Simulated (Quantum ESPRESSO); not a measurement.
```
CELL_PARAMETERS angstrom
      2.88864     0.00000     0.00000
      0.00000     2.88864     0.00000
      0.00000     0.00000     2.88864
ATOMIC_POSITIONS crystal
  Ga 0.50000 0.50000 0.51731
  Co 0.00000 0.00000 0.00000
```

Computed with PBE, PSlibrary ultrasoft (PBE, semicore) pseudopotentials (plane waves; Quantum ESPRESSO).

The set-up and first iterations of a Quantum ESPRESSO log for CoGa (P4mm, 2 atoms in the cell):

```
     file Ga.pbe-dn-rrkjus_psl.1.0.0.UPF: wavefunction(s)  4S renormalized
     file Co.pbe-spn-rrkjus_psl.1.0.0.UPF: wavefunction(s)  3P 3D renormalized
     Message from routine setup:
     using ibrav=0 with symmetry is DISCOURAGED, use correct ibrav instead
     G-vector sticks info
     --------------------
     sticks:   dense  smooth     PW     G-vecs:    dense   smooth      PW
     Sum         545     357    121                 9459     5137    1021

     bravais-lattice index     =            0
     lattice parameter (alat)  =       5.4587  a.u.
     unit-cell volume          =     162.6585 (a.u.)^3
     number of atoms/cell      =            2
     number of atomic types    =            2
     number of electrons       =        30.00
     number of Kohn-Sham states=           19
     kinetic-energy cutoff     =      38.0000  Ry
     charge density cutoff     =     228.0000  Ry
     scf convergence threshold =      1.0E-10
   [... lines left out ...]
     Using radial grid of 1205 points,  6 beta functions with:
     Q(r) pseudized with 0 coefficients

     ./Co.pbe-spn-rrkjus_psl.1.0.0.UPF
     Pseudo is Ultrasoft + core correction, Zval = 17.0
     Using radial grid of 1193 points,  6 beta functions with:
     Q(r) pseudized with 0 coefficients

     atomic species   valence    mass     pseudopotential
     Ga               13.00    69.72300     Ga( 1.00)
     Co               17.00    58.93320     Co( 1.00)

      8 Sym. Ops. (no inversion) found

   Cartesian axes

     site n.     atom                  positions (alat units)
         1        Ga     tau(   1) = (   0.5000000   0.5000000   0.5173090  )
         2        Co     tau(   2) = (   0.0000000   0.0000000   0.0000000  )

     number of k points=    18  Gaussian smearing, width (Ry)=  0.0073
                       cart. coord. in units 2pi/alat
        k(    1) = (   0.0000000   0.0000000   0.0000000), wk =   0.0312500
        k(    2) = (   0.0000000   0.0000000   0.2500000), wk =   0.0625000
        k(    3) = (   0.0000000   0.0000000  -0.5000000), wk =   0.0312500
   [... 15 lines left out ...]

     Dense  grid:     9459 G-vectors     FFT dimensions: (  27,  27,  27)

     Smooth grid:     5137 G-vectors     FFT dimensions: (  24,  24,  24)

     Initial potential from superposition of free atoms

     starting charge      29.9969, renormalised to      30.0000
     Self-consistent Calculation

     iteration #  1     ecut=    38.00 Ry     beta= 0.70

     Threshold (ethr) on eigenvalues was too large:
     Diagonalizing with lowered threshold

     total energy              =    -460.09497218 Ry
     estimated scf accuracy    <       0.23503198 Ry

     iteration #  2     ecut=    38.00 Ry     beta= 0.70

     total energy              =    -459.89080329 Ry
     estimated scf accuracy    <       2.57984762 Ry

     iteration #  3     ecut=    38.00 Ry     beta= 0.70

     negative rho (up, down):  3.446E-02 0.000E+00

     total energy              =    -460.17616627 Ry
     estimated scf accuracy    <       0.97158079 Ry
```

Q: How does the run end?

A: The run ended unconverged after 100 iterations. It gives no final result for the task that was set. The log goes on:

```
   [... 95 blocks of this kind left out ...]

     iteration # 99     ecut=    38.00 Ry     beta= 0.70

     negative rho (up, down):  2.897E+01 0.000E+00

     total energy              =    -410.48446970 Ry
     estimated scf accuracy    <     652.78160362 Ry

     iteration #100     ecut=    38.00 Ry     beta= 0.70

     negative rho (up, down):  3.046E+01 0.000E+00

     total energy              =    -408.73766121 Ry
     estimated scf accuracy    <     680.60118443 Ry
     End of self-consistent calculation

     convergence NOT achieved after 100 iterations: stopping

   JOB DONE.
```

The starting cell has typed, rounded lattice constants, without a prior relaxation at this level. Its lattice was rescaled by up to half a per cent. One atom was moved a little off its site on purpose.

The run was DFT, PBE, plane waves, PSlibrary ultrasoft (PBE, semicore) pseudopotentials. Main settings of its input:

ecutwfc: 38 Ry
ecutrho: 228 Ry
occupations: smearing
smearing: gaussian
degauss: 0.0073499 Ry
potentials: {Ga: Ga.pbe-dn-rrkjus_psl.1.0.0.UPF, Co: Co.pbe-spn-rrkjus_psl.1.0.0.UPF}
K_POINTS: automatic 4 4 4 0 0 0
conv_thr: 1e-10 Ry
mixing_beta: 0.7
